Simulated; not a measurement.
**Cr2FeS4, response to strain**

Consider Cr₂FeS₄ in the spinel structure (space group Fd-3m, No. 227; a = 9.696 Å; ferrimagnetic). Axes: x, y, z lie along the cube axes.

Strains are applied to the cell and any free atomic positions relax; under biaxial strain the out-of-plane vector relaxes too; under stress the whole cell relaxes.

All numbers come from an electronic-structure code, PBEsol, PAW, cutoff 420 eV, scalar-relativistic without spin-orbit coupling.

Candidates:
(a) biaxial strain −2.20 %, plane normal [110], relaxed out of plane
(b) isotropic strain +3.83 %
(c) tensor shear ε_xy = −3.97 %
(d) uniaxial stress, 5 GPa tension along z

Base values:

- Largest site moment = 2.66 μB

### Question
Order them by largest site moment, highest first.

### Answer
(b) isotropic strain +3.83 % (3.05 μB), (d) uniaxial stress, 5 GPa tension along z (2.77 μB), (c) tensor shear ε_xy = −3.97 % (2.65 μB), (a) biaxial strain −2.20 %, plane normal [110], relaxed out of plane (2.55 μB)

Other magnetic orders, which the real material may have, were not ruled out. Beyond what the load breaks, stability against distortions was not tested. Seeded moments were not kept for the base.
